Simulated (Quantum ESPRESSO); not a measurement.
A working Quantum ESPRESSO input for a sheet of MgI2 (3 atoms in the cell) (DFT, PBE, plane waves, GBRV 1.5 ultrasoft (PBE) pseudopotentials):

```fortran
&CONTROL
    calculation = 'scf',
    prefix = 'pwscf',
    outdir = './out',
    pseudo_dir = './',
    tprnfor = .true.,
    tstress = .true.,
/
&SYSTEM
    ibrav = 4,
    A = 4.0047472092,
    C = 17.3351160000,
    nat = 3,
    ntyp = 2,
    ecutwfc = 40,
    ecutrho = 200,
    occupations = 'smearing',
    smearing = 'gaussian',
    degauss = 0.019992,
/
&ELECTRONS
    conv_thr = 1.0d-10,
    mixing_beta = 0.4,
/
ATOMIC_SPECIES
Mg    24.3050  mg_pbe_v1.4.uspp.F.UPF
I    126.9045  i_pbe_v1.uspp.F.UPF
ATOMIC_POSITIONS {alat}
Mg    0.0000000000    0.0000000000    2.1643208790
I     0.0000000000    0.5773502692    2.5807145729
I     0.5000000000    0.2886751346    1.7479271851
K_POINTS {automatic}
5 5 1  0 0 0
```

The run converged in 10 iterations: free energy E − TS -3494.6368 eV; top of the valence band (on the code's own zero) -2.10 eV; gap on the k-point mesh 3.81 eV; pressure averaged over the cell with its vacuum 1.47 GPa; largest force (vector length) 0.420 eV/Å. Each of these slips is then made, one at a time:

(1)
```diff
-I    126.9045  i_pbe_v1.uspp.F.UPF
+I    126.9045  i-pbe-v1.uspp.F.UPFx
```

(2)
```diff
-    ecutrho = 200,
```

Question: What happens in each case?

Answer: 
(1) A potential or basis that cannot be found. The program stopped before any SCF iteration.
```
Error in routine readpp (1):
file ./i-pbe-v1.uspp.F.UPFx not found
```

(2) The density cutoff falls back to the code's default, which is lower than the value removed and gives a somewhat coarser grid; here that does little harm. The run converged in 10 iterations, and against the sound input the free energy is nearly the same (within 1 meV/atom), the largest force stays at 0.420 eV/Å and the gap on the mesh stays at 3.809 eV.

The starting cell was generated: these elements placed on a structure prototype, without a prior relaxation; it need not be a known phase or ordering of this composition. Its lattice was rescaled in the plane by a random factor within 2.5 % of one. Spin-orbit coupling is off.

Left out of this page: 4 runs of the series outside the window shown, repeating another row's setting, or not comparable; 1 run of the series stopped by limits of time or memory.
